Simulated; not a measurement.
Base system: HfN in the rock salt structure (space group Fm-3m, No. 225; a = 4.525 Å).

The other end (x = 1) is HfB in the rock salt structure (space group Fm-3m, No. 225; a model cell): 14.04 Å³/atom, gap zero.

Calculations: unnamed code, r2SCAN, PAW, cutoff 500 eV, no SOC.

The change: a fraction x = 0.5 of the N sites is given to B, ordered in a cell of 8 atoms (starting symmetry I4_1/amd) and fully relaxed.

Tabulated Pauling electronegativity and covalent radius: N 3.04, 0.71 Å; B 2.04, 0.84 Å.

Starting cell:

```xyz
8
Lattice="0.0000 -4.6802 0.0000 0.0000 0.0000 -4.6802 4.6802 2.3401 2.3401" Properties=species:S:1:pos:R:3 pbc="T T T"
N      0.0000     0.0000     0.0000
B      0.0000    -2.3401    -2.3401
N      2.3401    -2.3401     0.0000
B      2.3401     0.0000    -2.3401
Hf     2.3401    -2.3401    -2.3401
Hf     2.3401     0.0000     0.0000
Hf     4.6802     0.0000     2.3401
Hf     0.0000    -4.6802    -2.3401
```

Problem. Predict the new deviation of the volume from the linear and mean first-shell distances.

Solution. The deviation of the volume from the linear (Vegard-type) interpolation amounts to -0.9 %; the mean first-shell distances comes out as N–Hf 2.318 Å (end compound 2.263 Å), B–Hf 2.348 Å (end compound 2.413 Å).

Each cell is one ordered arrangement of few atoms, which overstates ordering effects compared with a random alloy. Whether these cells are dynamically stable was not tested. All final runs are without spin polarisation. An odd electron count without spin: HfN and HfB. The zero or small gap of Hf2BN can change with the level of theory.
